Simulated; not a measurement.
# A computed series for HfO2: alloy series

The parent structure is HfO2 in the fluorite structure (space group Fm-3m, No. 225; a = 5.0976 Å).

The other end (x = 1) is ZrO₂ in the fluorite structure (space group Fm-3m, No. 225): 11.16 Å³/atom, gap 3.32 eV; this end may not be an ambient phase.

Zr replaces a fraction x of Hf; each row is one arrangement (x, atoms in the cell, starting space group or random), fully relaxed.

Calculations: PBE (plane waves to 420 eV, PAW, spin-orbit coupling left out).

Candidates:
(a) x(Zr) = 0.333, 9 atoms, P-3m1
(b) x(Zr) = 0.25, 12 atoms, I4/mmm
(c) x(Zr) = 0.25, 12 atoms, Cmmm

Base values:

* **Band gap**: 3.75 eV

Problem. Order them by band gap, lowest first.

Solution. (c) x(Zr) = 0.25, 12 atoms, Cmmm (3.42 eV), (b) x(Zr) = 0.25, 12 atoms, I4/mmm (3.45 eV), (a) x(Zr) = 0.333, 9 atoms, P-3m1 (3.50 eV)

These are small ordered cells, not random alloys; other orderings at the same x differ. With Hf present, leaving out spin-orbit coupling can change the band edges. No phonon test of stability was made. This is not the structure that HfO2 has at room temperature and ambient pressure. This is not the structure that ZrO2 has at room temperature and ambient pressure.

The program is a quantum-chemistry and plane-wave code.
